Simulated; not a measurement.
## PBE against r2SCAN: BeS, electrons 7.0×10^20 cm⁻³

Consider BeS in the zinc blende structure (space group F-43m, No. 216; a = 4.876 Å).

(Cell as relaxed with PBE.)

Levels (PAW): PBE (420 eV, without spin-orbit coupling); r2SCAN (500 eV, no SOC).

Each level relaxes its own structure.

| base | PBE | r2SCAN |
|---|---|---|
| volume per atom | 14.49 Å³ | 14.42 Å³ |
| lattice parameter a | 4.876 Å | 4.869 Å |
| band gap | 3.15 eV | 3.59 eV |

Modification: electrons 7.0×10^20 cm⁻³, on a uniform background at fixed cell.

```json
[
 {"quantity": "shift of the gap caused by the change", "PBE": "-0.02 eV", "r2SCAN": "?"},
 {"quantity": "gap between the host's bands", "PBE": "3.13 eV", "r2SCAN": "?"},
 {"quantity": "Fermi level relative to the doped band's edge (positive inside the band; to 0.05 eV)", "PBE": "+0.30 eV", "r2SCAN": "?"},
 {"quantity": "gap character", "PBE": "indirect, Γ → X", "r2SCAN": "?"}
]
```

### Question
Predict the r2SCAN column.

### Answer

- shift of the gap caused by the change, r2SCAN: -0.01 eV
- gap between the host's bands, r2SCAN: 3.58 eV
- Fermi level relative to the doped band's edge (positive inside the band; to 0.05 eV), r2SCAN: +0.30 eV
- gap character, r2SCAN: indirect, Γ → X

PBE's gap between the host's bands lies 0.45 eV below r2SCAN's; the two agree on the Fermi level from band edge and gap character. Neither level is exact; r2SCAN is the comparison here, not a measurement.

Charged cell with a jellium background: band edges are those of the host's band count, energies are not comparable with the neutral cell, and many-body gap narrowing is missing. Stability against distortions was not tested.
